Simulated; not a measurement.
Consider Hf in the hcp (Mg type) structure (space group P6_3/mmc, No. 194; relaxed with 0.1 eV smearing).

```
Hf
1.0
    3.20391     0.00000     0.00000
   -1.60196     2.77467     0.00000
    0.00000     0.00000     5.07245
Hf
2
Direct
  0.33333   0.66667   0.75000
  0.66667   0.33333   0.25000
```

Cartesian axes are those of the cell as printed.

All numbers come from PBE (plane waves to 420 eV, PAW, no SOC), earlier PAW set.

Strains are applied to the cell and any free atomic positions relax.

One change was made to it. Results:

The energy increases by 1.0 meV/atom; the shortest interatomic distance goes up by 0.004 Å to 3.143 Å.

What was done to the base?
(A) uniaxial strain ε_xx = +0.91 %
(B) isotropic strain −1.32 %
(C) isotropic strain +3.51 %

A, uniaxial strain ε_xx = +0.91 %. For comparison, the energy relative to the base in the other runs: isotropic strain +3.51 % gives +77 meV/atom; isotropic strain −1.32 % gives +12 meV/atom.

Whether these cells are dynamically stable was not tested. All final runs are without spin polarisation.

The program is a code for electronic structure.
